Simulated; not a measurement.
Response to strain in KMgF3

Take KMgF$_{3}$ in the cubic perovskite structure (space group Pm-3m, No. 221; a = 3.9913 Å) as the base. Axes: x, y, z lie along the cube axes.

Strains are applied to the cell and any free atomic positions relax.

Level of theory: PBEsol, spin-orbit coupling left out.

```tsv
uniaxial strain ε_zz (%)	band gap (eV)
0	7.12
0.6	7.07
1.8	6.98
2.4	?
3	6.89
```

Problem. Fit E_g = E₀ + Dε (ε in %) to the rows shown and predict the withheld row.

Solution. Least squares on the printed values gives E₀ = 7.12 eV, D = -76.3 meV per % of strain (largest residual 0.00 eV); this predicts 6.93 eV, and the run gives 6.93 eV, in agreement.

No phonon test of stability was made.
